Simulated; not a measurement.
**Hypothetical rock salt WGe: pressure 30 GPa**

Start from WGe in the rock salt structure (space group Fm-3m, No. 225; a = 5.0979 Å; a hypothetical phase, not in the database extracts checked).

Now apply this change: a hydrostatic pressure of 30 GPa.

Method: plane-wave PAW DFT at the PBEsol level (unnamed code 420 eV), no spin-orbit coupling, earlier PAW set. k-mesh 16×16×16 (Γ-centred); smearing 0.05 eV (Fermi–Dirac).

The volume per atom decreases by 1.895 Å³ (16.56 Å³ → 14.67 Å³) and the density goes up by 1.66 g/cm³ to 14.52 g/cm³. The lattice parameter a decreases by 0.202 Å (5.098 Å → 4.896 Å) and the enthalpy H = E + PV relative to the base's energy comes out as +2.90 eV/atom. The band gap remains zero.

Load acts through the strain it causes; cell and atoms are relaxed under it. No phonon test of stability was made. No other phases were tried under pressure. The final runs are not spin-polarised.
